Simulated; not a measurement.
The parent structure is Os in the hcp (Mg type) structure (space group P6_3/mmc, No. 194; a = 2.7543 Å, c = 4.3474 Å; relaxed with 0.1 eV smearing). Axes: x lies along a and z along c of the hexagonal cell.

The values are results of Kohn–Sham DFT with the PBE functional, run with PAW and 420 eV plane waves, no SOC, not measurements.

Before the change:

| Item | Value |
|---|---|
| Shortest interatomic distance | 2.693 Å |
| Band gap | zero |

Modification: tensor shear ε_xz = +0.29 % (engineering shear γ = 0.0058), atoms relaxed at fixed cell.

Predict the new stress.

The stress (xx, yy, zz, yz, xz, xy; compression positive) comes out as (0.0, 0.0, 0.0, 0.0, -1.5, 0.0) GPa.

How does this affect the energy relative to the base?

The energy rises by 0.4 meV/atom.

Predict the new shortest interatomic distance.

The shortest interatomic distance decreases by 0.006 Å to 2.687 Å.

What does the calculation give for the band gap after the change?

The band gap is still zero.

The cells carry an imposed strain or load. No phonon test of stability was made. The final runs are not spin-polarised.
